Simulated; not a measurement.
Consider this model of amorphous Sn26O30.

```xyz
56
Lattice="10.4005 0.0000 0.0000 0.0000 10.4005 0.0000 0.0000 0.0000 10.4005" Properties=species:S:1:pos:R:3 pbc="T T T"
Sn     4.2090     7.0333    10.0028
Sn     1.9998     4.8924     7.8113
Sn     3.3451     7.6169     5.1103
Sn    10.1025     7.4032     9.3540
Sn     7.7566     3.1069     1.0698
Sn     6.4333     6.5352     1.9781
Sn     2.3948     2.8189     4.0855
Sn     2.6170     4.9345     1.5825
Sn     8.5736     0.2140     8.6114
Sn     4.1953     1.4529     0.8866
Sn     5.4726     9.5702     8.2334
Sn     7.3240     6.2293     8.3935
Sn     6.8801     9.8560     1.0728
Sn     9.3174     1.2759     4.3214
Sn     5.9843     4.7478     5.4637
Sn     0.6580     2.7384    10.2799
Sn     0.1832     8.0783     6.1673
Sn     9.9069     7.7111     2.3650
Sn     1.8451    10.1381     3.0216
Sn     5.3708     0.5752     4.5073
Sn     6.9761     7.9904     5.0571
Sn     2.4542     0.6036     6.7199
Sn     9.4075     4.5535     3.9712
Sn     9.0690     3.3637     7.0656
Sn     5.3916     3.5330     8.7429
Sn     1.5324     9.9607    10.1626
O      3.1710     0.7562     4.4071
O      1.9569     8.2871     3.6900
O      6.2595     6.2362     3.9819
O      9.6794     8.9179     7.9244
O      2.4852     1.5744     9.9333
O      0.8766     1.5154     3.3101
O      4.4418     6.0487     1.5091
O      5.0406     8.8396     4.6533
O      0.3236     9.5713     1.7041
O      7.7269     5.1325     1.4626
O     10.1907     3.0267     5.3121
O      8.6365     1.4272     6.9430
O      3.3265     2.9042     2.1270
O     10.2869     0.9080     9.6077
O      4.4592     0.4539     7.0335
O      5.5265     0.5978     2.3168
O      5.5836     2.9409     0.3432
O      8.3907     2.8675     3.1965
O      8.1426     4.6358     5.6851
O      0.6164     6.5686     7.6872
O      2.1422     8.9235     6.4401
O      5.2667     0.1554    10.0449
O      7.5968     4.0810     8.3550
O      5.5746     5.6013     9.2707
O      2.9846    10.2134     1.4019
O      0.2712     3.6887     8.3064
O      7.7502     8.0939     2.6724
O      2.5716     5.1392     9.8561
O      6.2622     6.5020     6.6100
O      6.0885     7.9070     0.5110
```

Computed with PBE, scalar-relativistic without spin-orbit coupling (plane waves to 420 eV, PAW). There is more O than Sn(II) alone would balance; formal charges add up with some Sn(IV) among the Sn(II).

A CHGNet melt-quench gave the starting glass, which DFT then relaxed. O atoms were pushed apart under 1.9 Å during the dynamics, to hinder bonds among them. The hot cell started wider than the set density and was brought back towards it in steps. It is the lowest in DFT energy of 2 quenches. It is a model cell: composition and starting density were chosen by hand, and all elements were melted together. No dispersion term was used. Its density started from a set value of 5.90 and ended at 5.26 g/cm³. The quench (nominally 120 K/ps over its main leg) was far faster than any real one, so the model tends to hold more defects than a real film. One small periodic cell is one sample of the glass; other quenches scatter about these values. The volume was free in the relaxation, at fixed shape. Stress components on the final sampling reach 1.0 GPa. On a 2×2×2 Γ-centred mesh force components of up to 0.15 eV/Å stay, since the relaxation ran on the zone centre alone.

Cut-offs for bonds: Sn-Sn 3.06 Å, Sn-O 2.64 Å, O-O 1.58 Å. Two cations that share two anions don't count as bonded, nor two that share one unless they lie closer than Sn-Sn 2.97 Å.

### Question
Give the coordination numbers, mean bond lengths and angles.

### Answer

* **Mean coordination of Sn by anions**: 3.38 (3 with 2, 15 with 3, 4 with 4, 3 with 5, 1 with 6)
* **Mean coordination of O**: 2.93 (4 with 2, 24 with 3, 2 with 4)
* **Mean Sn-O bond**: 2.157 Å (spread 0.103 Å, 88 counted)
* **Bond angle at Sn**: mean 97.3°, spread 22.4°
* **Bond angle at O**: mean 115.8°, spread 15.1°

### Question
List the pairs of like atoms that count as bonded by the rules above.

### Answer
There are none by these rules.
